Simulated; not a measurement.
Response to strain in collapsed tetragonal CaFe2As2

Consider CaFe2As2 (space group I4/mmm, No. 139; a = 3.9299 Å, c = 10.1913 Å; non-magnetic; the collapsed tetragonal phase, known under pressure). Axes: x, y, z lie along a, b, c of the conventional cell.

Strains are applied to the cell and any free atomic positions relax.

Method: Kohn–Sham DFT with the PBEsol functional, run with PAW and 420 eV plane waves, no spin-orbit coupling.

Candidates:
(a) strain tensor (xx, yy, zz, yz, xz, xy) = (−1.17, −0.87, +0.12, +0.45, +0.73, −1.73) %
(b) isotropic strain +0.63 %
(c) strain tensor (xx, yy, zz, yz, xz, xy) = (+1.13, −0.81, +0.13, −0.71, +1.62, +0.93) %
(d) uniaxial strain ε_zz = +0.45 %

Notes on the quantities. energy relative to the base: free energy F.

Problem. Order them by energy relative to the base, lowest first.

Solution. (d) uniaxial strain ε_zz = +0.45 % (+0.1 meV/atom), (b) isotropic strain +0.63 % (+1.9 meV/atom), (c) strain tensor (xx, yy, zz, yz, xz, xy) = (+1.13, −0.81, +0.13, −0.71, +1.62, +0.93) % (+7.0 meV/atom), (a) strain tensor (xx, yy, zz, yz, xz, xy) = (−1.17, −0.87, +0.12, +0.45, +0.73, −1.73) % (+9.8 meV/atom)

Without a gap, meshes like the base's 16×16×16 leave anisotropic stresses uncertain by several tenths of a GPa, and small strain energies with them. Whether these cells are dynamically stable was not tested. Parallel moments seeded on Fe were not kept for the base; the stripe antiferromagnetic order that CaFe2As2 takes when cold at ambient pressure was not tried. The final runs are not spin-polarised.
